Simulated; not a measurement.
Start from BeTe in the zinc blende structure (space group F-43m, No. 216; a = 5.664 Å). Axes: x, y, z lie along the cube axes.

(Cell as relaxed with PBE.)

Levels (PAW): PBE (420 eV, no spin-orbit coupling); PBEsol (420 eV, scalar-relativistic without spin-orbit coupling).

Each level relaxes its own structure.

| base | PBE | PBEsol |
|---|---|---|
| volume per atom | 22.71 Å³ | 22.00 Å³ |
| lattice parameter a | 5.664 Å | 5.604 Å |
| band gap | 2.03 eV | 1.84 eV |

The change: biaxial strain +0.55 %, plane normal [111], relaxed out of plane (Cartesian); in-plane vectors clamped, the third vector and the atoms free.

| quantity | PBE | PBEsol |
|---|---|---|
| valley order (the lowest conduction-band minima on the path, energy above the VBM, named in the base's zone) | X along [001] 2.01 eV; L along [111] 2.92 eV; L along [1-1-1] 3.00 eV | X along [001] 1.81 eV; L along [111] 2.96 eV; L along [1-1-1] 3.04 eV |
| valence-band top at Γ (three highest levels, from the VBM) | 0.00, -0.05, -0.05 eV | 0.00, -0.06, -0.06 eV |
| shortest interatomic distance | 2.453 Å | 2.428 Å |

Both order the valleys alike; PBE's shortest interatomic distance lies 0.025 Å above PBEsol's (1.0 %). Neither level is exact; PBEsol is the comparison here, not a measurement.

With Te present, leaving out spin-orbit coupling can change the band edges. Stability against distortions was not tested.
